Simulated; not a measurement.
Cell of (GaP)4/(CdO)4 wurtzite (10-10) superlattice on CdO (GaP and CdO held in this type, which need not be the stable form), with its geometry taken from a PBE run:

```yaml
crystal:
  lattice:
    - [3.66994, 0.00000, 0.00000]
    - [0.00000, 5.79658, 0.00000]
    - [0.00000, 0.00000, 26.77480]
  atoms:
    - { symbol: Ga, position: [0.00000, 0.96905, 0.99452] }
    - { symbol: P, position: [0.00000, 0.36201, 0.00046] }
    - { symbol: Ga, position: [0.50000, 0.46438, 0.04708] }
    - { symbol: P, position: [0.50000, 0.85724, 0.04259] }
    - { symbol: Ga, position: [0.50000, 0.96691, 0.12748] }
    - { symbol: P, position: [0.50000, 0.35888, 0.13150] }
    - { symbol: Ga, position: [0.00000, 0.46771, 0.17798] }
    - { symbol: P, position: [0.00000, 0.85972, 0.17497] }
    - { symbol: Ga, position: [0.00000, 0.96771, 0.25961] }
    - { symbol: P, position: [0.00000, 0.35972, 0.26262] }
    - { symbol: Ga, position: [0.50000, 0.46691, 0.31011] }
    - { symbol: P, position: [0.50000, 0.85888, 0.30608] }
    - { symbol: Ga, position: [0.50000, 0.96438, 0.39051] }
    - { symbol: P, position: [0.50000, 0.35724, 0.39500] }
    - { symbol: Ga, position: [0.00000, 0.46905, 0.44306] }
    - { symbol: P, position: [0.00000, 0.86201, 0.43713] }
    - { symbol: Cd, position: [0.00000, 0.01337, 0.52472] }
    - { symbol: O, position: [0.00000, 0.40202, 0.51324] }
    - { symbol: Cd, position: [0.50000, 0.52381, 0.55691] }
    - { symbol: O, position: [0.50000, 0.90595, 0.56472] }
    - { symbol: Cd, position: [0.50000, 0.02283, 0.64366] }
    - { symbol: O, position: [0.50000, 0.40781, 0.63509] }
    - { symbol: Cd, position: [0.00000, 0.52084, 0.67628] }
    - { symbol: O, position: [0.00000, 0.90549, 0.68231] }
    - { symbol: Cd, position: [0.00000, 0.02084, 0.76131] }
    - { symbol: O, position: [0.00000, 0.40549, 0.75528] }
    - { symbol: Cd, position: [0.50000, 0.52283, 0.79392] }
    - { symbol: O, position: [0.50000, 0.90781, 0.80249] }
    - { symbol: Cd, position: [0.50000, 0.02381, 0.88067] }
    - { symbol: O, position: [0.50000, 0.40595, 0.87287] }
    - { symbol: Cd, position: [0.00000, 0.51337, 0.91286] }
    - { symbol: O, position: [0.00000, 0.90202, 0.92434] }
```

All values below come from HSE06 with spin-orbit coupling (plane waves to 420 eV, PAW).  Its k-point mesh 5×3×1, Fermi–Dirac width 0.01 eV. HSE06 ran on meshes of its own (5×3×1); its edges and gaps are taken over the mesh and over extra points off it, mostly where PBE has its edges.

Q: Give the plane-averaged electrostatic potential energy of an electron along the normal (the smooth PAW potential), about its mean over the cell.

A: 
| z (Å) | V (eV) |
|---|---|
| 0.000 | -3.74 |
| 0.297 | -3.51 |
| 0.446 | -3.28 |
| 0.744 | -3.29 |
| 0.892 | -3.55 |
| 1.190 | -3.58 |
| 1.339 | -2.94 |
| 1.636 | -0.20 |
| 1.785 | 1.57 |
| 2.082 | 4.43 |
| 2.231 | 5.14 |
| 2.529 | 4.74 |
| 2.677 | 3.65 |
| 2.975 | 0.30 |
| 3.124 | -1.41 |
| 3.421 | -3.58 |
| 3.570 | -3.90 |
| 3.867 | -3.52 |
| 4.016 | -3.33 |
| 4.314 | -3.45 |
| 4.462 | -3.75 |
| 4.760 | -3.63 |
| 4.909 | -2.88 |
| 5.206 | 0.10 |
| 5.355 | 1.93 |
| 5.652 | 4.68 |
| 5.801 | 5.22 |
| 6.099 | 4.47 |
| 6.247 | 3.20 |
| 6.545 | -0.32 |
| 6.694 | -1.94 |
| 6.991 | -3.74 |
| 7.140 | -3.89 |
| 7.437 | -3.40 |
| 7.586 | -3.29 |
| 7.884 | -3.59 |
| 8.032 | -3.86 |
| 8.330 | -3.43 |
| 8.479 | -2.48 |
| 8.776 | 0.73 |
| 8.925 | 2.49 |
| 9.222 | 4.91 |
| 9.371 | 5.28 |
| 9.669 | 4.18 |
| 9.817 | 2.84 |
| 10.115 | -0.60 |
| 10.264 | -2.11 |
| 10.561 | -3.65 |
| 10.710 | -3.72 |
| 11.007 | -3.25 |
| 11.156 | -3.21 |
| 11.454 | -3.58 |
| 11.602 | -3.80 |
| 11.900 | -3.08 |
| 12.049 | -1.99 |
| 12.346 | 1.25 |
| 12.495 | 2.85 |
| 12.792 | 5.01 |
| 12.941 | 5.33 |
| 13.239 | 3.54 |
| 13.387 | 1.99 |
| 13.685 | -0.57 |
| 13.834 | -1.31 |
| 14.131 | -1.86 |
| 14.280 | -1.67 |
| 14.577 | -1.91 |
| 14.726 | -2.35 |
| 15.024 | -2.09 |
| 15.172 | -1.35 |
| 15.470 | 1.21 |
| 15.619 | 2.83 |
| 15.916 | 5.35 |
| 16.065 | 5.63 |
| 16.362 | 4.56 |
| 16.511 | 3.04 |
| 16.809 | 0.07 |
| 16.957 | -0.99 |
| 17.255 | -2.02 |
| 17.404 | -2.01 |
| 17.701 | -1.75 |
| 17.850 | -2.19 |
| 18.147 | -2.17 |
| 18.296 | -1.53 |
| 18.594 | 0.82 |
| 18.742 | 2.35 |
| 19.040 | 5.02 |
| 19.189 | 5.47 |
| 19.486 | 4.83 |
| 19.635 | 3.58 |
| 19.932 | 0.48 |
| 20.081 | -0.79 |
| 20.379 | -2.26 |
| 20.527 | -2.37 |
| 20.825 | -1.69 |
| 20.974 | -1.79 |
| 21.271 | -1.97 |
| 21.420 | -1.55 |
| 21.717 | 0.37 |
| 21.866 | 1.82 |
| 22.164 | 4.84 |
| 22.312 | 5.53 |
| 22.610 | 5.20 |
| 22.759 | 4.07 |
| 23.056 | 0.85 |
| 23.205 | -0.53 |
| 23.502 | -2.21 |
| 23.651 | -2.44 |
| 23.949 | -1.77 |
| 24.097 | -1.48 |
| 24.395 | -1.85 |
| 24.544 | -1.65 |
| 24.841 | -0.34 |
| 24.990 | 0.88 |
| 25.287 | 3.90 |
| 25.436 | 5.06 |
| 25.734 | 4.85 |
| 25.882 | 3.88 |
| 26.180 | 0.85 |
| 26.329 | -0.85 |
| 26.626 | -3.26 |
